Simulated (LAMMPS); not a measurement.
System: a free wire of Si (diamond structure), 30 Å across, axis along [110] of the conventional cell, 1048 atoms, heated at 2.5e+12 K/s.

Level of theory: classical MD, pair style meam/spline, file Si_1.meam.spline; code LAMMPS.

```
Quantity                                                                                       Value
--------------------------------------------------------------------  ------------------------------
melting temperature on heating                                          about 1440 K (steps of 51 K)
largest step of potential energy beyond the harmonic rise                              0.092 eV/atom
first temperature step at which 5 % of the atoms have moved over 2 Å                          1417 K
cost                                                                  around 80 core-minutes (rough)
```

Potential: file Si_1.meam.spline of the LAMMPS distribution; its header cites Lenosky, Sadigh, Alonso, Bulatov, de la Rubia, Kim, Voter and Kress, Modell Simul Mater Sci Eng, 8, 825 (2000).
